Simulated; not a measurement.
A periodic cell of Li2O (antifluorite) whose third vector is tilted, so that it holds one planar fault; atoms relaxed along the normal.

```xyz
18
Lattice="3.2712 0.0000 0.0000 -1.6356 2.8330 0.0000 2.4534 0.0000 16.0256" Properties=species:S:1:pos:R:3 pbc="T T T"
O      0.0000     0.0000    14.5647
Li     0.0000     0.0000     0.8652
Li     0.0000     0.0000     4.7402
O      0.0000     1.8886     1.4609
Li     0.0000     1.8886     3.4357
Li     0.0000     1.8886    15.1604
O      1.6356     0.9443     4.0885
Li     1.6356     0.9443     6.0527
Li     1.6356     0.9443     2.1236
O      0.0000     0.0000     6.7047
Li     0.0000     0.0000     8.6689
Li     0.0000     0.0000    12.5899
O      0.0000     1.8886     9.3209
Li     0.0000     1.8886    11.2854
Li     0.0000     1.8886     7.3567
O      1.6356     0.9443    11.9371
Li     1.6356     0.9443    13.9021
Li     1.6356     0.9443     9.9729
```

k-points: Γ-centred 9×9×2 mesh; occupations: Fermi-Dirac, 0.050 eV; spin polarisation not allowed. No spin-orbit coupling.

Question: By how much is the crystal slipped, and what fault energy does the program with PBE give against the unslipped cell?

Answer: On the {111} plane the upper crystal moved by 9/12 of 1/2<110>, a shift of (2.45, 0.00) Å; the fault energy is 1030 mJ/m² at the held height of the stack.
